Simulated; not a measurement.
# L1₂ (Cu3Au-type) Pd3Fe, enthalpy of formation

Reference value: -0.166 ± 0.03 eV/atom (measured, 298 K, copied from a table, unchecked, not corrected to a static lattice; as tabulated in Wang et al. (2021), doi:10.1038/s41598-021-94550-5).

```json
[
 {"level (code)": "LDA", "value (eV/atom)": "-0.049", "difference (eV/atom)": "+0.117"},
 {"level (code)": "PBE", "value (eV/atom)": "-0.102", "difference (eV/atom)": "+0.064"},
 {"level (code)": "PBEsol", "value (eV/atom)": "-0.086", "difference (eV/atom)": "+0.080"},
 {"level (code)": "r²SCAN", "value (eV/atom)": "-0.165", "difference (eV/atom)": "+0.001"},
 {"level (code)": "HSE06", "value (eV/atom)": "-0.361", "difference (eV/atom)": "-0.195"},
 {"level (code)": "PBE0", "value (eV/atom)": "-0.380", "difference (eV/atom)": "-0.214"}
]
```

Within the reference's own bar: r²SCAN. The other five levels differ from the reference by more than that bar.

The reference isn't brought to a static lattice, while the calculations are for one, so the differences are not the levels' errors alone. Spin-polarised runs: LDA (parallel moments), PBE (parallel moments), PBEsol (parallel moments), r²SCAN (parallel moments), HSE06 (parallel moments), PBE0 (parallel moments). These moments are those of Pd3Fe. The elements are bcc Fe with parallel moments and fcc Pd run without moments. Hybrids tend to make fcc Pd falsely ferromagnetic; letting it take a moment there would make the HSE06 and PBE0 values less negative. Each level is taken at its own relaxed cell. Cutoffs and k meshes differ between the levels. The program's density-functional and Hartree–Fock values are scalar-relativistic unless marked +SOC, with PAW data made under PBE.

Differences are worked out from the printed values.

The program is an electronic-structure code.
